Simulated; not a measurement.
Input for (CaTiO3)4/(KTaO3)4 cubic perovskite (001) superlattice on CaTiO3 (CaTiO3 held in this type, which need not be the stable form; untilted, as the cell's symmetry holds it, where a distortion can lie lower; ending in P4mm with a mean c/a of 1.15, so no longer cubic):

Input:
```yaml
crystal:
  lattice:
    - [3.88221187, 0.0, 0.0]
    - [0.0, 3.88221187, 0.0]
    - [0.0, 0.0, 32.00778897]
  atoms:
    - { symbol: Ca, position: [0.0, 0.0, 0.0] }
    - { symbol: O, position: [0.5, 0.5, 0.0] }
    - { symbol: Ti, position: [0.5, 0.5, 0.0606448] }
    - { symbol: O, position: [0.5, 0.0, 0.0606448] }
    - { symbol: O, position: [0.0, 0.5, 0.0606448] }
    - { symbol: Ca, position: [0.0, 0.0, 0.1212896] }
    - { symbol: O, position: [0.5, 0.5, 0.1212896] }
    - { symbol: Ti, position: [0.5, 0.5, 0.1819344] }
    - { symbol: O, position: [0.5, 0.0, 0.1819344] }
    - { symbol: O, position: [0.0, 0.5, 0.1819344] }
    - { symbol: Ca, position: [0.0, 0.0, 0.2425792] }
    - { symbol: O, position: [0.5, 0.5, 0.2425792] }
    - { symbol: Ti, position: [0.5, 0.5, 0.303224] }
    - { symbol: O, position: [0.5, 0.0, 0.303224] }
    - { symbol: O, position: [0.0, 0.5, 0.303224] }
    - { symbol: Ca, position: [0.0, 0.0, 0.3638688] }
    - { symbol: O, position: [0.5, 0.5, 0.3638688] }
    - { symbol: Ti, position: [0.5, 0.5, 0.4245136] }
    - { symbol: O, position: [0.5, 0.0, 0.4245136] }
    - { symbol: O, position: [0.0, 0.5, 0.4245136] }
    - { symbol: K, position: [0.0, 0.0, 0.4870136] }
    - { symbol: O, position: [0.5, 0.5, 0.4870136] }
    - { symbol: Ta, position: [0.5, 0.5, 0.5513688] }
    - { symbol: O, position: [0.5, 0.0, 0.5513688] }
    - { symbol: O, position: [0.0, 0.5, 0.5513688] }
    - { symbol: K, position: [0.0, 0.0, 0.615724] }
    - { symbol: O, position: [0.5, 0.5, 0.615724] }
    - { symbol: Ta, position: [0.5, 0.5, 0.6800792] }
    - { symbol: O, position: [0.5, 0.0, 0.6800792] }
    - { symbol: O, position: [0.0, 0.5, 0.6800792] }
    - { symbol: K, position: [0.0, 0.0, 0.7444344] }
    - { symbol: O, position: [0.5, 0.5, 0.7444344] }
    - { symbol: Ta, position: [0.5, 0.5, 0.8087896] }
    - { symbol: O, position: [0.5, 0.0, 0.8087896] }
    - { symbol: O, position: [0.0, 0.5, 0.8087896] }
    - { symbol: K, position: [0.0, 0.0, 0.8731448] }
    - { symbol: O, position: [0.5, 0.5, 0.8731448] }
    - { symbol: Ta, position: [0.5, 0.5, 0.9375] }
    - { symbol: O, position: [0.5, 0.0, 0.9375] }
    - { symbol: O, position: [0.0, 0.5, 0.9375] }
basis:
  ecutwfc: 420
  ecutrho_ratio: 4
  xc_grid: 2
kpoints:
  mp_grid: { grid: [10, 10, 1] }
hamiltonian:
  xc: pbe
  dispersion: none
  pseudopotentials: { kind: paw }
scf:
  n_extra_bands: 42
  occupations: { method: fermi_dirac, width: 0.05 }
output:
  forces: true
  stress: true
  eigenstates:
    kpoints:
      - [0, 0, 0]
      - [0, 0, 0.5]
      - [0.5, 0.5, 0]
      - [0.5, 0, 0]
      - [0, 0.5, 0]
    e_range: [-4.0, 6.0]
    localisation: true
relax:
  f_tol: 0.02
  max_steps: 60
  cell: { fix: [a, b, angles], stress_tol: 0.08 }
```

These are PBE (plane waves to 420 eV, PAW) values and carry that method's errors. Scalar-relativistic, without spin–orbit coupling; the runs are not spin-polarised. Its k-point mesh 10×10×1, Fermi–Dirac width 0.05 eV.

What does the end of the output print (band table and long remarks left out, numbers rounded to eight decimals)?


```
SCF converged after 7 iterations
Free energy (F): -76819.548980 eV
Harris-Foulkes:  -76819.548980 eV  (|F-HF|=2.04e-10)
Internal energy: -76819.548978 eV  (E = F + TS)
E sigma→0 (E₀):  -76819.548979 eV
Entropy (-TS):   -0.000002 eV (0.000 meV/atom)
Fermi energy:    9.159510 eV
--- Per-component energies (eV) ---
  E_band       = -2562.959631
  E_kinetic    = 8880.719409
  E_local      = -35807.852848  (includes V_loc(G=0)·N_el)
  E_nonlocal   = 1523.313768
  E_hartree    = 15056.462623
  E_xc         = -4135.765414
  E_vxc        = -4922.463827  (∫ρ·V_xc dr)
  E_paw        = -48121.180318  (= ΣΔE_a)
  E_vpaw       = -2349.660216  (= ΣTr[D̂ρ^β])
  E_aug_tail   = 0.059532  (compensation charges beyond the density's cutoff)
  E_ewald      = -14215.305730
  E_smearing   = -0.000002  (= −TS)
  E_closure    = 0.000000  (closes the sum)
  Σ components = -76819.548980   (vs F -76819.548980, Δ=0.00e0)
--- Forces (eV/Å), atoms counted from 1 ---
  atom   1  Ca    0.00000000    0.00000000    -0.00351596
  atom   2  O      0.00000000    0.00000000     0.00547660
  atom   3  Ti    0.00000000    0.00000000    -0.00886645
  atom   4  O      0.00000000     0.00000000     0.00538867
  atom   5  O     0.00000000     0.00000000     0.00538867
  atom   6  Ca    0.00000000    0.00000000    -0.00313821
  atom   7  O     0.00000000    0.00000000    -0.00101944
  atom   8  Ti    0.00000000    0.00000000    -0.00429122
  atom   9  O      0.00000000    0.00000000     0.00012345
  atom  10  O     0.00000000    0.00000000     0.00012345
  atom  11  Ca     0.00000000    0.00000000     0.00051327
  atom  12  O      0.00000000    0.00000000     0.00281674
  atom  13  Ti    0.00000000     0.00000000    -0.00140724
  atom  14  O      0.00000000     0.00000000     0.00117150
  atom  15  O     0.00000000     0.00000000     0.00117150
  atom  16  Ca    0.00000000    0.00000000    -0.00174414
  atom  17  O      0.00000000    0.00000000     0.00069475
  atom  18  Ti    0.00000000    0.00000000    -0.00018339
  atom  19  O      0.00000000     0.00000000     0.00349768
  atom  20  O     0.00000000     0.00000000     0.00349768
  atom  21  K     0.00000000    0.00000000    -0.00489369
  atom  22  O      0.00000000     0.00000000     0.01006113
  atom  23  Ta    0.00000000     0.00000000    -0.01128361
  atom  24  O      0.00000000     0.00000000     0.00260992
  atom  25  O     0.00000000    0.00000000     0.00260992
  atom  26  K     0.00000000    0.00000000    -0.00095931
  atom  27  O     0.00000000     0.00000000    -0.01272973
  atom  28  Ta     0.00000000    0.00000000     0.01357160
  atom  29  O      0.00000000    0.00000000     0.00115251
  atom  30  O     0.00000000    0.00000000     0.00115251
  atom  31  K     0.00000000     0.00000000    -0.00802208
  atom  32  O      0.00000000     0.00000000     0.01021269
  atom  33  Ta    0.00000000     0.00000000    -0.00647821
  atom  34  O      0.00000000    0.00000000     0.00132751
  atom  35  O     0.00000000    0.00000000     0.00132751
  atom  36  K     0.00000000     0.00000000    -0.00097975
  atom  37  O     0.00000000     0.00000000    -0.00974365
  atom  38  Ta     0.00000000     0.00000000     0.00269786
  atom  39  O      0.00000000    0.00000000     0.00132556
  atom  40  O     0.00000000     0.00000000     0.00132556
  max |Σ_I F_I| component: 1.78e-5 eV/Å
--- Stress (GPa, compression-positive) ---
       -0.072281       0.000000      0.000000
        0.000000      -0.072281       0.000000
       0.000000       0.000000       0.037398
  P = ⅓ Tr σ = -0.0357 GPa (-0.357 kbar)
--- Relaxed structure (40 steps of the walk, 36 accepted, 5 SCFs on fresh bases) ---
  F+E_penalty+E_count = -76819.54898006 eV   max|allowed force component| = 1.357e-2 eV/Å   (the final SCF, on the basis selected at the relaxed cell)
  cell:  # Å, volume = 537.6231 Å³
    - [3.88221187, 0.0, 0.0]
    - [0.0, 3.88221187, 0.0]
    - [0.0, 0.0, 35.67134519]
  atoms:
    - { symbol: Ca, position: [0.0, 0.0, 0.01587331] }
    - { symbol: O, position: [0.5, 0.5, 0.01881239] }
    - { symbol: Ti, position: [0.5, 0.5, 0.07067774] }
    - { symbol: O, position: [0.5, 0.0, 0.07453383] }
    - { symbol: O, position: [0.0, 0.5, 0.07453383] }
    - { symbol: Ca, position: [0.0, 0.0, 0.12332532] }
    - { symbol: O, position: [0.5, 0.5, 0.12837359] }
    - { symbol: Ti, position: [0.5, 0.5, 0.18063383] }
    - { symbol: O, position: [0.5, 0.0, 0.18442703] }
    - { symbol: O, position: [0.0, 0.5, 0.18442703] }
    - { symbol: Ca, position: [0.0, 0.0, 0.23306588] }
    - { symbol: O, position: [0.5, 0.5, 0.23794434] }
    - { symbol: Ti, position: [0.5, 0.5, 0.28991015] }
    - { symbol: O, position: [0.5, 0.0, 0.29414564] }
    - { symbol: O, position: [0.0, 0.5, 0.29414564] }
    - { symbol: Ca, position: [0.0, 0.0, 0.34539916] }
    - { symbol: O, position: [0.5, 0.5, 0.34759953] }
    - { symbol: Ti, position: [0.5, 0.5, 0.39788815] }
    - { symbol: O, position: [0.5, 0.0, 0.40289049] }
    - { symbol: O, position: [0.0, 0.5, 0.40289049] }
    - { symbol: K, position: [0.0, 0.0, 0.45871880] }
    - { symbol: O, position: [0.5, 0.5, 0.47839777] }
    - { symbol: Ta, position: [0.5, 0.5, 0.52893566] }
    - { symbol: O, position: [0.5, 0.0, 0.54117222] }
    - { symbol: O, position: [0.0, 0.5, 0.54117222] }
    - { symbol: K, position: [0.0, 0.0, 0.59861938] }
    - { symbol: O, position: [0.5, 0.5, 0.61993940] }
    - { symbol: Ta, position: [0.5, 0.5, 0.67048337] }
    - { symbol: O, position: [0.5, 0.0, 0.68271693] }
    - { symbol: O, position: [0.0, 0.5, 0.68271693] }
    - { symbol: K, position: [0.0, 0.0, 0.74018779] }
    - { symbol: O, position: [0.5, 0.5, 0.76144656] }
    - { symbol: Ta, position: [0.5, 0.5, 0.81200520] }
    - { symbol: O, position: [0.5, 0.0, 0.82421030] }
    - { symbol: O, position: [0.0, 0.5, 0.82421030] }
    - { symbol: K, position: [0.0, 0.0, 0.88137616] }
    - { symbol: O, position: [0.5, 0.5, 0.90431489] }
    - { symbol: Ta, position: [0.5, 0.5, 0.95540057] }
    - { symbol: O, position: [0.5, 0.0, 0.96637508] }
    - { symbol: O, position: [0.0, 0.5, 0.96637508] }
```

Cost: around 120 core-minutes (rough).
